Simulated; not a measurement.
Band gap of polar orthorhombic ZrO2 (space group Pca2₁, model structure) at several levels of theory

No measured value is used here.

```csv
level (code),value (eV),cell (Å³/atom)
LDA,3.90,10.96
PBE,3.86,11.60
PBE-D3(BJ),3.88,11.38
r²SCAN,4.40,11.39
PBE0,6.28,11.39
```

Computed values are for a static lattice. Levels without +SOC have no spin–orbit coupling; where heavier elements are present it shifts gaps, mostly down, and can invert bands.  LDA, PBE, PBE-D3(BJ), r²SCAN, PBE0: the gap is read on the k mesh or supercell of the run alone and can be too large. Values are at the level's own relaxed cell; PBE0 at the r²SCAN cell. K meshes differ between the levels. The program's density-functional and Hartree–Fock values are scalar-relativistic unless marked +SOC, with PAW data made under PBE.

A model structure was made by putting elements into a prototype or built by hand; here it ended with the formula and space group of a phase in our tables.

The program is a quantum-chemistry and plane-wave code.
